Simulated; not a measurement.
One structure in several materials: (100) film, 3 layers, bare

The numbers are results of PBE (plane waves to 420 eV, PAW), not measurements.

Model cells with vacuum, each cut from its own PBE crystal and relaxed in the symmetry of the start; in-plane lattice held, smallest surface cell. Spin was allowed only where a name says so.

Spin-orbit coupling is left out.

| material | gap (eV) |
|---|---|
| LiF (rock salt) | … |
| CaO (rock salt) | 2.82 |
| PbS (rock salt) | … |
| PbSe (rock salt) | 0.79 |
| NaF (rock salt) | 5.57 |

Task: Fill in the missing entries.

Result: 
- LiF (rock salt), gap (eV): 6.78
- PbS (rock salt), gap (eV): 1.01
